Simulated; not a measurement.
Start from BaTiO$_{3}$ (space group R3m, No. 160).

```cif
data_Ba3O9Ti3
_chemical_formula_sum 'Ba3 Ti3 O9'
_space_group_name_H-M_alt 'R3m :H'
_space_group_IT_number 160
_space_group_name_Hall 'R 3 -2"'
_cell_length_a 5.72749
_cell_length_b 5.72749
_cell_length_c 7.07107
_cell_angle_alpha 90.000
_cell_angle_beta 90.000
_cell_angle_gamma 120.000
loop_
_atom_site_label
_atom_site_type_symbol
_atom_site_symmetry_multiplicity
_atom_site_Wyckoff_symbol
_atom_site_fract_x
_atom_site_fract_y
_atom_site_fract_z
_atom_site_occupancy
Ba1 Ba 3 a 0.00000 0.00000 0.00352 1
Ti1 Ti 3 a 0.00000 0.00000 0.51781 1
O1 O 9 b 0.17024 0.34048 0.31659 1
```
(The calculation used a cell of 5 atoms; values per cell refer to that cell.)

All numbers come from PBE (PAW; 420 eV plane waves; no spin-orbit coupling), earlier PAW set.

Carriers are added at fixed cell with a uniform background; the Fermi–Dirac width is that of 300 K.

One change was made to it. Results:

```json
[
 {"quantity": "Fermi level relative to the doped band's edge (positive inside the band; to 0.05 eV)", "base": "–", "after": "+0.25 eV"},
 {"quantity": "gap between the host's bands", "base": "2.63 eV", "after": "2.13 eV"}
]
```

Task: What was done to the base?
A) holes 3.0×10^21 cm⁻³
B) holes 2.0×10^22 cm⁻³
C) electrons 2.0×10^22 cm⁻³
D) electrons 3.0×10^21 cm⁻³

Result: D, electrons 3.0×10^21 cm⁻³. For comparison, the gap between the host's bands in the other runs: electrons 2.0×10^22 cm⁻³ gives 3.24 eV; holes 2.0×10^22 cm⁻³ gives 2.49 eV; holes 3.0×10^21 cm⁻³ gives 2.63 eV.

Charged cell with a jellium background: band edges are those of the host's band count, energies are not comparable with the neutral cell, and many-body gap narrowing is missing. Stability against distortions was not tested. All final runs are without spin polarisation. This is not the structure that BaTiO3 has at room temperature and ambient pressure.
